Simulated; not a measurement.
All values below come from PBE (plane waves to 420 eV, PAW).

Electrostatic potential energy of an electron, averaged over planes parallel to the surface, in eV from the Fermi level, for Cl on the 1x1 (101) (indexed on the two-atom tetragonal cell) surface of TiAl (cut with top plane Al + Ti), one in a 2x1 cell, started at the site 'top Al':

(z (Å), V (eV)): (5.20, 4.29); (5.49, 4.29); (5.78, 4.28); (6.07, 4.28); (6.36, 4.26); (6.64, 4.23); (6.93, 4.18); (7.22, 4.07); (7.51, 3.85); (7.80, 3.41); (8.09, 2.57); (8.38, 0.98); (8.67, -2.05); (8.96, -6.28); (9.24, -9.12); (9.53, -10.15); (9.82, -9.44); (10.11, -6.44); (10.40, -2.19); (10.69, -0.44); (10.98, -2.16); (11.27, -6.36); (11.56, -9.34); (11.84, -10.30); (12.13, -9.45); (12.42, -6.43); (12.71, -2.15); (13.00, -0.40); (13.29, -2.05); (13.58, -6.28); (13.87, -9.34); (14.16, -10.29); (14.44, -9.44); (14.73, -6.52); (15.02, -2.31); (15.31, -0.55); (15.60, -2.31); (15.89, -6.53); (16.18, -9.44); (16.47, -10.30); (16.76, -9.49); (17.04, -6.63); (17.33, -2.39); (17.62, -0.33); (17.91, -0.37); (18.20, -0.53); (18.49, 0.02); (18.78, 1.41); (19.07, 3.10); (19.36, 3.94); (19.64, 4.23); (19.93, 4.34); (20.22, 4.38); (20.51, 4.40); (20.80, 4.41); (21.09, 4.41); (21.38, 4.41); (21.67, 4.41); (21.96, 4.41); (22.24, 4.41); (22.53, 4.41)

Model: 17-atom slab, 7.1 Å thick at the start under the adsorbate (thin: gaps and levels are the slab's own), 5x6x1 mesh, Fermi-Dirac 0.1 eV, dipole correction, 8 atoms held, the rest relaxed; held to the start's symmetry, so lower structures may exist; no spin, no spin-orbit, no U, no dispersion correction. At the end it is bonded to Al + 2 Ti. In PBE it is, or lies within 0.03 eV of, the lowest of the starts that converged.

The vacuum level lies 4.41 eV above the Fermi level over the top face and 4.29 eV above it under the bottom face.
